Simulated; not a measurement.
# Be vacancy (V_Be) (Be2C (Fm-3m) host)

The numbers are results of PBE, PAW (plane waves to 420 eV), not measurements. Cell: 96 sites, 2×2×2 repeats of a cell of 12 atoms; final energies on a 2×2×2 shifted mesh. Site at the start: the Be site. Finite-size correction: monopole term and site-potential alignment. Dielectric constants: PBE linear response of the host. Host gap at this level: 1.17 eV. A cell of this size leaves errors of a few tenths of an eV. PBE underestimates the host's gap, which shifts levels and can delocalise carriers. Spin–orbit coupling is left out. Each state is the lowest found from its start.

Formation energies E_f are given with the Fermi level at the valence-band maximum. Chemical conditions: Be-rich (Δμ(Be) = 0.00 eV; only phases computed here count, gases as isolated molecules at 0 K); C-rich (Δμ(Be) = -0.35 eV; only phases computed here count, gases as isolated molecules at 0 K). Reference phases: Be: hcp Be.

Charges with a result: +1, 0, −1, −2. Others weren't obtained, and one of them could lie lower, also by skipping a charge.

```
charge         moment (μB)  point group  largest move off a lattice site (Å)  image correction with alignment (eV)  E_f, Be-rich (eV)  E_f, C-rich (eV)
------  ------------------  -----------  -----------------------------------  ------------------------------------  -----------------  ----------------
+1*             fractional            –                                 0.17                                     –                  –                 –
0*      not spin-polarised            –                                 0.18                                     –                  –                 –
−1*             fractional            –                                 0.17                                     –                  –                 –
−2      not spin-polarised           Td                                 0.17                                  0.82               2.20              1.85
```

* At this level the carrier isn't localised at the defect: at charge +1 holes occupy the valence band; at charge 0 holes occupy the valence band; at charge −1 holes occupy the valence band. Such a state is shallow or no state of the defect, and this cell gives it no level.

Point groups are those of the whole cell at tolerances of 0.03 and 0.1 Å ("near" where only the looser one holds); none is given for unsettled states.

Flagged in the runs: a doubtful potential alignment.

All states together cost around 50 core-minutes (rough).
